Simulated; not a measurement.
Step 1 of the relaxation of Ta vacancy in bcc Ta, charge 0: positions (Å) and forces (eV/Å). Level of theory: PBE, PAW (plane waves to 420 eV). 4×4×4 shifted k-points, no spin polarisation. The relaxation began from host sites. No random moves were made, so the site's symmetry is held.

```
53
Lattice="9.9571 0.0000 0.0000 0.0000 9.9571 0.0000 0.0000 0.0000 9.9571" Properties=species:S:1:pos:R:3:forces:R:3 pbc="T T T"
Ta     1.6595     1.6595     1.6595   -0.2277   -0.2277   -0.2277
Ta     0.0000     0.0000     3.3190    0.0000    0.0000    0.3893
Ta     1.6595     1.6595     4.9785    0.0043    0.0043    0.0000
Ta     0.0000     0.0000     6.6381    0.0000    0.0000   -0.3893
Ta     1.6595     1.6595     8.2976   -0.2277   -0.2277    0.2277
Ta     0.0000     3.3190     0.0000    0.0000    0.3893    0.0000
Ta     1.6595     4.9785     1.6595    0.0043    0.0000    0.0043
Ta     0.0000     3.3190     3.3190    0.0000   -0.1071   -0.1071
Ta     1.6595     4.9785     4.9785   -0.0753    0.0000    0.0000
Ta     0.0000     3.3190     6.6381    0.0000   -0.1071    0.1071
Ta     1.6595     4.9785     8.2976    0.0043    0.0000   -0.0043
Ta     0.0000     6.6381     0.0000    0.0000   -0.3893    0.0000
Ta     1.6595     8.2976     1.6595   -0.2277    0.2277   -0.2277
Ta     0.0000     6.6381     3.3190    0.0000    0.1071   -0.1071
Ta     1.6595     8.2976     4.9785    0.0043   -0.0043    0.0000
Ta     0.0000     6.6381     6.6381    0.0000    0.1071    0.1071
Ta     1.6595     8.2976     8.2976   -0.2277    0.2277    0.2277
Ta     3.3190     0.0000     0.0000    0.3893    0.0000    0.0000
Ta     4.9785     1.6595     1.6595    0.0000    0.0043    0.0043
Ta     3.3190     0.0000     3.3190   -0.1071    0.0000   -0.1071
Ta     4.9785     1.6595     4.9785    0.0000   -0.0753    0.0000
Ta     3.3190     0.0000     6.6381   -0.1071    0.0000    0.1071
Ta     4.9785     1.6595     8.2976    0.0000    0.0043   -0.0043
Ta     3.3190     3.3190     0.0000   -0.1071   -0.1071    0.0000
Ta     4.9785     4.9785     1.6595    0.0000    0.0000   -0.0753
Ta     3.3190     3.3190     3.3190   -0.0426   -0.0426   -0.0426
Ta     4.9785     4.9785     4.9785    0.0000    0.0000    0.0000
Ta     3.3190     3.3190     6.6381   -0.0426   -0.0426    0.0426
Ta     4.9785     4.9785     8.2976    0.0000    0.0000    0.0753
Ta     3.3190     6.6381     0.0000   -0.1071    0.1071    0.0000
Ta     4.9785     8.2976     1.6595    0.0000   -0.0043    0.0043
Ta     3.3190     6.6381     3.3190   -0.0426    0.0426   -0.0426
Ta     4.9785     8.2976     4.9785    0.0000    0.0753    0.0000
Ta     3.3190     6.6381     6.6381   -0.0426    0.0426    0.0426
Ta     4.9785     8.2976     8.2976    0.0000   -0.0043   -0.0043
Ta     6.6381     0.0000     0.0000   -0.3893    0.0000    0.0000
Ta     8.2976     1.6595     1.6595    0.2277   -0.2277   -0.2277
Ta     6.6381     0.0000     3.3190    0.1071    0.0000   -0.1071
Ta     8.2976     1.6595     4.9785   -0.0043    0.0043    0.0000
Ta     6.6381     0.0000     6.6381    0.1071    0.0000    0.1071
Ta     8.2976     1.6595     8.2976    0.2277   -0.2277    0.2277
Ta     6.6381     3.3190     0.0000    0.1071   -0.1071    0.0000
Ta     8.2976     4.9785     1.6595   -0.0043    0.0000    0.0043
Ta     6.6381     3.3190     3.3190    0.0426   -0.0426   -0.0426
Ta     8.2976     4.9785     4.9785    0.0753    0.0000    0.0000
Ta     6.6381     3.3190     6.6381    0.0426   -0.0426    0.0426
Ta     8.2976     4.9785     8.2976   -0.0043    0.0000   -0.0043
Ta     6.6381     6.6381     0.0000    0.1071    0.1071    0.0000
Ta     8.2976     8.2976     1.6595    0.2277    0.2277   -0.2277
Ta     6.6381     6.6381     3.3190    0.0426    0.0426   -0.0426
Ta     8.2976     8.2976     4.9785   -0.0043   -0.0043    0.0000
Ta     6.6381     6.6381     6.6381    0.0426    0.0426    0.0426
Ta     8.2976     8.2976     8.2976    0.2277    0.2277    0.2277
```

The cell's energy here lies 0.51 eV above the relaxed end, reached after 6 steps.
